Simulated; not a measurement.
```
CELL_PARAMETERS angstrom
      7.73808     0.00000     0.00000
      0.00000     7.73808     0.00000
      0.00000     0.00000    34.93538
ATOMIC_POSITIONS crystal
  Ge 0.00069 0.99961 0.00012
  Ge 0.00071 0.50041 0.00117
  Ge 0.49945 0.99523 0.99941
  Ge 0.49943 0.50474 0.00046
  Ge 0.25088 0.99829 0.04266
  Ge 0.25087 0.50169 0.04336
  Ge 0.74926 0.99930 0.04238
  Ge 0.74927 0.50063 0.04306
  Ge 0.25117 0.24928 0.08519
  Ge 0.25010 0.75072 0.08590
  Ge 0.74894 0.24926 0.08518
  Ge 0.74998 0.75068 0.08551
  Ge 0.00005 0.24960 0.12766
  Ge 0.99961 0.75040 0.12820
  Ge 0.50006 0.24960 0.12810
  Ge 0.50047 0.75038 0.12826
  Ge 0.99989 0.00057 0.17062
  Ge 0.99989 0.49943 0.17055
  Ge 0.50016 0.00014 0.17078
  Ge 0.50015 0.49985 0.17071
  Ge 0.24986 0.00019 0.21321
  Ge 0.24986 0.49981 0.21330
  Ge 0.75018 0.00022 0.21324
  Ge 0.75018 0.49979 0.21333
  Ge 0.24994 0.24958 0.25590
  Ge 0.24989 0.75043 0.25585
  Ge 0.75007 0.24957 0.25589
  Ge 0.75011 0.75043 0.25585
  Ge 0.99990 0.24926 0.29846
  Ge 0.99996 0.75075 0.29850
  Ge 0.50010 0.24927 0.29845
  Ge 0.50004 0.75074 0.29849
  Ge 0.99984 0.00018 0.34141
  Ge 0.99982 0.49983 0.34070
  Ge 0.50011 0.00023 0.34144
  Ge 0.50013 0.49978 0.34073
  Ge 0.24985 0.00062 0.38413
  Ge 0.24985 0.49943 0.38304
  Ge 0.75010 0.00014 0.38426
  Ge 0.75010 0.49989 0.38320
  Ge 0.24954 0.25246 0.42638
  Ge 0.24994 0.74762 0.42583
  Ge 0.75037 0.25240 0.42640
  Ge 0.74995 0.74764 0.42626
  Ge 0.99994 0.25508 0.46930
  Ge 0.00103 0.74489 0.46860
  Ge 0.49997 0.25514 0.46892
  Ge 0.49886 0.74491 0.46859
  Ge 0.00072 0.99835 0.51019
  Si 0.00053 0.50168 0.51104
  Ge 0.49914 0.99939 0.50988
  Si 0.49932 0.50070 0.51076
  Ge 0.25061 0.99981 0.55290
  Si 0.25056 0.50039 0.55036
  Ge 0.74925 0.99514 0.55219
  Si 0.74929 0.50440 0.54971
  Si 0.24972 0.25761 0.59132
  Si 0.25365 0.74241 0.59154
  Ge 0.75031 0.25748 0.59126
  Si 0.74618 0.74209 0.59188
  Ge 0.00395 0.25764 0.63307
  Ge 0.00092 0.74228 0.63159
  Ge 0.49606 0.25742 0.63267
  Si 0.49887 0.74230 0.63159
  Ge 0.00144 0.99752 0.67300
  Si 0.00124 0.50270 0.67491
  Ge 0.49843 0.99461 0.67190
  Si 0.49865 0.50514 0.67387
  Ge 0.25151 0.99823 0.71569
  Si 0.25132 0.50213 0.71374
  Ge 0.74842 0.99448 0.71467
  Si 0.74862 0.50526 0.71280
  Si 0.25080 0.25737 0.75403
  Si 0.25380 0.74275 0.75490
  Ge 0.74935 0.25724 0.75395
  Si 0.74611 0.74248 0.75489
  Ge 0.00407 0.25798 0.79570
  Ge 0.00063 0.74214 0.79465
  Ge 0.49606 0.25782 0.79569
  Si 0.49926 0.74211 0.79470
  Ge 0.00149 0.99792 0.83563
  Si 0.00132 0.50250 0.83809
  Ge 0.49852 0.99465 0.83461
  Si 0.49872 0.50533 0.83716
  Ge 0.25162 0.99785 0.87818
  Si 0.25137 0.50256 0.87727
  Ge 0.74846 0.99464 0.87708
  Si 0.74871 0.50530 0.87623
  Si 0.25126 0.25491 0.91688
  Si 0.25380 0.74529 0.91826
  Ge 0.74900 0.25493 0.91680
  Si 0.74619 0.74510 0.91786
  Ge 0.00415 0.25235 0.95817
  Ge 0.99965 0.74765 0.95788
  Ge 0.49610 0.25233 0.95857
  Si 0.50031 0.74756 0.95791
```

These are PBE (plane waves to 420 eV, PAW) values and carry that method's errors. No spin–orbit coupling; PBE gaps are too small against experiment. Its k-point mesh 4×4×1, Fermi–Dirac width 0.01 eV.

This cell holds two materials in layers. Name them, and give its gap.

A (001) superlattice of 6 double layers of Ge and 6 of Si0.5Ge0.5 (both in the zinc blende type), in-plane lattice that of Si; the cell holds Ge72Si24 (the alloy is one fixed pattern in a 16-atom cell, repeated, and so ordered).
| Quantity | Value |
|---|---|
| strain of bulk Ge held on this lattice, in plane and along the normal | -5.03 %, then +3.50 % |
| PBE gap of the superlattice over the mesh and listed points off it | 0.09 eV |
